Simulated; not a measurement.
**What electrons 2.0×10^22 cm⁻³ does to GaN**

Take GaN (space group Pnma, No. 62; a = 6.0645 Å, b = 3.2955 Å, c = 5.4089 Å) as the base.

Perturbation: electron doping at 2.0×10^22 cm⁻³ (2.16 per cell), with a uniform compensating background at fixed cell and a 300 K Fermi–Dirac width.

Calculations: PBE, spin-orbit coupling left out. Settings: 8×14×9 k-points, 0.0259 eV Fermi–Dirac smearing.

The gap between the host's bands shrinks by 0.73 eV (1.61 eV → 0.87 eV) and the gap character is still direct at Γ. The largest internal atomic displacement amounts to 0.276 Å and the Fermi level relative to the doped band's edge (positive inside the band; to 0.05 eV) comes out as +2.70 eV.

Carriers are added with a uniform compensating background; total energy and stress of such cells depend on the potential's zero and are not compared. Each relaxation kept the symmetry of its starting cell; stability was not tested. This is not the ambient-pressure structure of GaN.
